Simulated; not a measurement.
Run on a (100) slab of ZnO (cut from a parent of space group no. 186; 12 atoms in the cell): self-consistent single point.

Method: PBE (plane waves, PAW).

```
CELL_PARAMETERS angstrom
      3.27985     0.00000     0.00000
      0.00000     5.25464     0.00000
      0.00000     0.00000    23.50400
ATOMIC_POSITIONS crystal
  Zn 0.41667 0.50000 0.42018
  Zn 0.41667 0.00000 0.34037
  Zn 0.91667 0.50000 0.53991
  Zn 0.91667 0.00000 0.46009
  Zn 0.41667 0.50000 0.65963
  Zn 0.41667 0.00000 0.57982
  O  0.41667 0.37901 0.34037
  O  0.41667 0.87901 0.42018
  O  0.91667 0.37901 0.46009
  O  0.91667 0.87901 0.53991
  O  0.41667 0.37901 0.57982
  O  0.41667 0.87901 0.65963
```

Reference input (self-consistent single point, DFT, PBE, plane waves, default PAW files): kpoints.mp_grid.grid = 7 4 1; hamiltonian.xc = pbe; hamiltonian.pseudopotentials = {kind: paw} (the program's default PAW files); scf.occupations.method = cold; scf.occupations.width = 0.136 eV; efield.axis = 3; efield.dipole_correction = true. This run's input differs from it in these lines:

```diff
@@ -31,3 +31,3 @@
     method: cold
-    width: 0.136
+    width: 0.3
 output:
```

Output (repeated stretches shortened):

```
SCF iter   1: F=—  HF=-23314.924149 eV  |F-HF|=—  |Δ(HF+E_count)|=         —  Δρ=2.70e-3  dr2=2.02e-2  ethr=1.77e-3  p=-0.000 e·Å  D=-2.91e-8 V/Å  ΔV_dip=0.00 eV  dr2_dipole=8.37e-9  V_vac-E_F(+/−)=5.11/5.11 eV  ⟨swp⟩=8.1  Hψ=3607  notcnv=0
all-band conjugate gradients solve this SCF's bands
efield: sawtooth ramp at fractional position 0.9500 (placed from the atoms, in the widest stretch of the axis that holds none …
   [... lines left out ...]
SCF iter   7: F=—  HF=-23314.929724 eV  |F-HF|=—  |Δ(HF+E_count)|=   4.14e-6  S|Δr|=    0.00e0  Δρ=1.25e-5  dr2=4.37e-7  ethr=2.97e-9  p=-0.000 e·Å  D=-1.39e-7 V/Å  ΔV_dip=0.00 eV  dr2_dipole=4.03e-13  V_vac-E_F(+/−)=5.22/5.22 eV  ⟨swp⟩=2.0  Hψ=1303 [...]
SCF iter   8: F=-23314.929727 eV  HF=-23314.929726 eV  |F-HF|=7.76e-7  |Δ(HF+E_count)|=   2.55e-6  S|Δr|=    0.00e0  Δρ=3.89e-6  dr2=3.41e-8  ethr=9.26e-11  p=-0.000 e·Å  D=-7.29e-8 V/Å  ΔV_dip=0.00 eV  dr2_dipole=4.02e-13  V_vac-E_F(+/−)=5.22/5.22 [...]
SCF 1 converged in 8 iterations: F = -23314.929727 eV  dr2 = 3.41e-8
Stability not checked (fill_not_monotonic)
Free energy (F): -23314.929727 eV
Internal energy: -23314.944981 eV  (E = F + TS)
E sigma→0 (E₀):  -23314.934812 eV
Entropy (-TS):   0.015255 eV (1.271 meV/atom)
Fermi energy:    -0.592868 eV
Dipole field:    D = -0.000001 V/Å  (p = -0.000002 e·Å, saw-weighted, corrected)
Work function:   Φ+ = 5.2180 eV   Φ− = 5.2179 eV
Levels:          The Fermi level and band energies are counted from a zero that moves with the ramp; work functions are not
--- Forces (eV/Å), atoms counted from 1 ---
   [... lines left out ...]
  atom   6  Zn    -0.00000000    -0.63279772     0.94070346
  atom   7  O     -0.00000000    -1.42416183     0.10878901
  atom   8  O     -0.00000000    -0.19922063    -0.62496585
  atom   9  O      0.00000000     0.00141334     0.43404336
  atom  10  O      0.00000000     0.00140381    -0.43404237
  atom  11  O     -0.00000000    -0.19920975     0.62496426
  atom  12  O     -0.00000000    -1.42416734    -0.10879116
```

The run converged in 8 iterations. Against the reference run the free energy is nearly the same (within 1 meV/atom) and the largest force goes from 2.250 to 2.216 eV/Å.

The starting cell comes from a database of published, mostly measured structures (it also holds non-ambient and calculated ones), without a prior relaxation at this level. The slab is cut from that crystal, and its faces are unrelaxed. The cut leaves each outermost atom with two bonds instead of the bulk's four; the usual, more stable termination of this face leaves three. Its lattice was rescaled in the plane by a random factor within 2.5 % of one. Spin polarisation is off, though cut faces can carry moments; the slab shows no gap. Forces in this geometry exceed 1 eV/Å.

Keys are those of the program.
